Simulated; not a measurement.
Consider CsSnI₃ in the cubic perovskite structure (space group Pm-3m, No. 221; a = 6.271 Å). Axes: x, y, z lie along the cube axes.

All numbers come from Kohn–Sham DFT with the PBE functional, run with PAW and 420 eV plane waves, spin-orbit coupling left out.

For the base:

```
Quantity   Result
--------  -------
Band gap  0.45 eV
```

One thing is altered: biaxial strain +1.50 %, plane normal [111], relaxed out of plane (Cartesian); in-plane vectors clamped, the third vector and the atoms free.

Problem. Predict the new band gap.

Solution. The band gap increases by 0.04 eV to 0.49 eV.

Problem. Estimate the effect on the out-of-plane strain.

Solution. The out-of-plane strain amounts to -1.25 %.

Problem. How does this affect the energy relative to the base?

Solution. The energy goes up by 0.8 meV/atom.

With I present, leaving out spin-orbit coupling can change the band edges. Stability against distortions was not tested. Many cubic perovskites are stable only at high temperature; tilts and polar distortions were not tested.
